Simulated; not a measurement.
Base system: C in the graphite type structure (space group P6_3/mmc, No. 194; layered, stacked along the Cartesian z axis).

```xyz
4
Lattice="2.4650 0.0000 0.0000 -1.2325 2.1347 0.0000 0.0000 0.0000 6.7289" Properties=species:S:1:pos:R:3 pbc="T T T"
C      0.0000     0.0000     1.6822
C      0.0000     0.0000     5.0466
C      0.0000     1.4232     1.6822
C      1.2325     0.7116     5.0466
```

Cartesian axes are those of the cell as printed.

The values are results of PBE-D3(BJ) (plane waves to 420 eV, PAW, no SOC), earlier PAW set, not measurements.

Strains are applied to the cell and any free atomic positions relax.

One change was made to it. Results:

| quantity | base | after |
|---|---|---|
| energy relative to the base (free energy F) | 0 meV/atom | +2.8 meV/atom |
| pressure (mean of the normal stresses, compression positive) | 0.0 GPa | -3.7 GPa |

### Question
Which change produced these results?
A) strain tensor (xx, yy, zz, yz, xz, xy) = (+0.95, −0.08, −0.92, +0.24, +1.36, −0.02) %
B) isotropic strain −2.67 %
C) isotropic strain −5.16 %
D) isotropic strain −1.35 %

### Answer
A, strain tensor (xx, yy, zz, yz, xz, xy) = (+0.95, −0.08, −0.92, +0.24, +1.36, −0.02) %. For comparison, the energy relative to the base in the other runs: isotropic strain −5.16 % gives +0.224 eV/atom; isotropic strain −1.35 % gives +14 meV/atom; isotropic strain −2.67 % gives +57 meV/atom.

The mesh was chosen for an insulator and is coarse for the gapless case. Whether these cells are dynamically stable was not tested.

The program is a code for electronic structure.
